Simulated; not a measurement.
# How far to go with the k-point mesh: Sc (P-3m1, 2 atoms in the cell)

```
Sc
1.0
    1.65996    -2.87514     0.00000
    1.65996     2.87514     0.00000
    0.00000     0.00000     5.28581
Sc
2
Cartesian
  1.65996   0.95838   1.37145
  1.65996  -0.95838   3.96436
```

Method of the run: PBE (plane waves, PAW).

Base settings: basis.ecutwfc = 420 eV; kpoints.mp_grid.grid = 11 11 6; hamiltonian.xc = pbe; hamiltonian.pseudopotentials = {kind: paw} (the program's default PAW files); scf.occupations.method = fermi_dirac; scf.occupations.width = 0.1 eV.

The second cell is the first with its lattice scaled by 0.98.

Only quantities that move along the ladder and can be compared are tabulated.

The count of work is k-points × plane waves × bands × iterations; it is no time. 

The starting cell has typed, rounded lattice constants, without a prior relaxation at this level. Its lattice was rescaled by up to half a per cent. One atom was moved a little off its site on purpose. The program's pressure includes its estimate of the finite-basis (Pulay) stress.

```tsv
kpoints.mp_grid.grid	free energy less the last step's (meV/atom)	energy of the compressed cell less the first (meV/atom)	pressure (GPa)	largest difference of a force vector from the last step's (eV/Å)	count of work / last
2 2 1	-326.91	-71.56	-8.28	0.025	0.00090
2 2 2	-274.46	-53.12	-6.79	0.012	0.0015
3 3 2	71.97	1.52	-1.36	0.006	0.0031
4 4 2	-8.62	8.91	-0.75	0.010	0.0031
5 5 3	10.28	8.82	-0.69	0.001	0.0054
6 6 4	-1.59	5.17	-1.05	0.003	0.0092
7 7 4	-1.87	5.32	-1.04	0.002	0.011
8 8 5	0.68	6.22	-0.95	0.000	0.015
9 9 5	-0.17	6.02	-0.97	0.000	0.019
10 10 6	0.09	6.00	-0.97	0.001	0.028
11 11 6	0.07	5.98	-0.97	0.000	0.032
12 12 7	-0.09	5.97	-0.97	0.000	0.043
13 13 7	0.00	5.99	-0.97	0.000	0.048
15 15 8	0.00	5.99	-0.97	0.000	0.074
16 16 9	0.00	5.99	-0.97	0.000	0.090
20 20 11	0.00	5.99	-0.97	0.000	0.16
22 22 12	0.00	5.99	-0.97	0.000	0.22
25 25 14	0.00	5.99	-0.97	0.000	0.32
27 27 15	0.00	5.99	-0.97	0.000	0.39
30 30 17	0.00	5.99	-0.97	0.000	0.55
34 34 19	0.00	5.99	-0.97	0.000	0.77
37 37 21	0.00	5.99	-0.97	0.000	1.0
```

Coarsest kpoints.mp_grid.grid that holds the forces within 0.005 eV/Å of the last step, with all finer ones: 5 5 3, at 0.0054 of the last step's count of work; the step before is off by 0.010 eV/Å.

Coarsest kpoints.mp_grid.grid that holds the energy of the compressed cell less the first within 0.2 meV/atom of the last step, with all finer ones: 9 9 5, at 0.019 of the last step's count of work; the step before is off by 0.23 meV/atom.

Coarsest kpoints.mp_grid.grid that holds the free energy within 0.5 meV/atom of the last step, with all finer ones: 9 9 5, at 0.019 of the last step's count of work; the step before is off by 0.68 meV/atom.

The energy difference between the two cells stays within 1 meV/atom of the last step's from 6 6 4 on, the total only from 8 8 5 on: much of the error is common to both cells and cancels.

Two neighbours can agree and both be off: 4 4 2 and 5 5 3 differ by 0.09 meV/atom in the energy of the compressed cell less the first, yet lie about 2.8 meV/atom from the last step.

Keys are those of the program.
